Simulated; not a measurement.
## Step by step: energy of configuration A over configuration B

This concerns the energy of configuration A over configuration B. The value is E(A) − E(B).

A: a supercell of 72 sites of AlN (wurtzite, P6₃mc) with Zn off the lattice sites (3 N at 2.02–2.26 Å and 3 Al at 2.32 Å); spin state with PBE: run without spin.

B: a supercell of 72 sites of AlN (wurtzite, P6₃mc) with Zn off the lattice sites (3 N at 2.02 Å and 6 Al at 2.29–2.39 Å); spin state with PBE: run without spin.

The program with PAW potentials; structures come from PBE relaxations, nuclei static, no net charge. The program runs with its default PAW set. Other levels take these structures. The lattices are those relaxed with PBE, so at other levels the solids can be strained, which adds to the spread. Larger cells are relaxed from a start prepared with the learned potential CHGNet, on a coarser mesh till forces fall under 0.03 eV/Å, which some starts already meet. A dispersion term (D3(BJ), or D4 for r2SCAN) was computed beside these levels and is taken off wherever the name lacks it. Cell A has symmetry Cm within 0.02 Å and got no random move, so less symmetric positions, which may lie lower, weren't tried. Cell B has symmetry P3m1 within 0.02 Å and got no random move, so less symmetric positions, which may lie lower, weren't tried.

Total energies of the cells in eV, at zero smearing width. They compare only within one column; the weights balance every element.

| cell | atoms | weight | r2SCAN | PBE+D3(BJ) |
|---|---|---|---|---|
| A: AlN:Zn_i | 73 | +1 | -36742.39887 | -36603.51817 |
| B: AlN:Zn_i | 73 | −1 | -36742.28814 | -36603.37730 |

r2SCAN: (-36742.39887) − (-36742.28814) = -0.111 eV.

PBE+D3(BJ): (-36603.51817) − (-36603.37730) = -0.141 eV.

What follows from the r2SCAN value: With equal degeneracies and no entropy terms, the ratio of A to B in equilibrium is exp(−ΔE/k_BT) with ΔE = -0.111 eV: 73 at 300 K and 3.6 at 1000 K.
